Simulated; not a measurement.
Structures of equal composition on the (100) surface of rock-salt TaC: a layer of W, one atom over each C; a layer of W, one atom over each Ta. The slabs share one bottom face, and each structure is named by its start. These are constructed structures in small cells; real faces may alloy, dewet or reconstruct in larger ones, and not all known structures of the face are among them. Slabs of about 14 Å with all that they carry, Fermi-Dirac smearing of 0.1 eV. Bottom of the slabs: a bare face, its two planes held. Relaxed from the named starts with such symmetry as they have, on meshes of like density; energies extrapolated to zero smearing; no spin-orbit coupling, no U. Spin-polarised runs, if any, are marked in brackets, and their order is one that fits the cell; the others ran without spin.

Host crystal: rock-salt TaC, a metal or without a clear band gap (PBE).

Calculation: PBE (plane waves to 420 eV, PAW).

### Question
Order them by energy per 1x1 cell (lowest first) at the level PBE.

### Answer
a layer of W, one atom over each C (0.000 eV), a layer of W, one atom over each Ta (2.839 eV)
